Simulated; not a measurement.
# BN: uniaxial strain ε_xx = +2.40 %

Base system: BN in the wurtzite structure (space group P6_3mc, No. 186; a = 2.541 Å, c = 4.203 Å). Axes: x lies along a and z along c of the hexagonal cell.

Modification: uniaxial strain ε_xx = +2.40 %, all other strain components held at zero, atoms relaxed at fixed cell.

The values are results of Kohn–Sham DFT with the PBEsol functional, run with PAW and 420 eV plane waves, without spin-orbit coupling, not measurements. Settings: 15×15×8 k-points, 0.05 eV Fermi–Dirac smearing.

| quantity | base | changed | shift |
|---|---|---|---|
| space group | P6_3mc (No. 186) | Cmc2_1 (No. 36) | – |
| shortest interatomic distance | 1.559 Å | 1.562 Å | +0.003 Å |
| energy relative to the base (free energy F) | 0 meV/atom | +9.5 meV/atom | +9.5 meV/atom |
| pressure (mean of the normal stresses, compression positive) | 0.00 GPa | -8.56 GPa | -8.56 GPa |
| band gap | 4.96 eV | 4.98 eV | +0.014 eV |
| gap character | – | indirect, Γ → C₀ | – |
| electron mass | 0.30 mₑ along c, 0.50 mₑ across (at K) | 0.30 mₑ along z, 0.51 mₑ across (off the special points) | – |
| valence-band top at Γ (three highest levels, from the VBM) | 0.00, 0.00, -0.28 eV | 0.00, -0.16, -0.30 eV | – |
| stress (xx, yy, zz, yz, xz, xy; compression positive) | – | (-21.07, -3.16, -1.45, 0.00, 0.00, 0.00) GPa | – |

Effective masses come from finite differences of ±0.01 Å⁻¹. No phonon test of stability was made. Labels are those of the standard path for the cell's own space group.
